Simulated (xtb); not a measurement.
xtb 6.7.1, GFN2-xTB: Zr(OMe)(NMe2)3 (C[O][Zr]([N](C)C)([N](C)C)[N](C)C), 33 atoms. The geometry is a generated start, not checked to be a minimum at this level.

```
Quantity                   Value
-----------------  -------------
run flags                 --grad
method                  GFN2-xTB
--acc                1 (default)
--etemp (K)        300 (default)
basis functions               75
valence electrons             74
```

Charge 0 and multiplicity 1 are set for this test and not shown to be the ground state.

One run each on 1 thread. Values of broydamp tried: 0.02, 0.05, 0.1, 0.2, 0.4 (default), 0.6, 0.8, 1.

Question: How does the count of SCC iterations change with broydamp, and where is it least?

Answer: Fewest SCC iterations, within one of each other: 0.2 with 14, 0.4 (default) with 13, 0.6 with 13, 0.8 with 13, 1 with 14. The count rises to 23 at 0.02. All converge to one solution.

| broydamp | SCC iterations | end |
|---|---|---|
| 0.02 | 23 | same solution |
| 0.05 | 18 | same solution |
| 0.1 | 16 | same solution |
| 0.2 | 14 | same solution |
| 0.4 (default) | 13 | same solution |
| 0.6 | 13 | same solution |
| 0.8 | 13 | same solution |
| 1 | 14 | same solution |
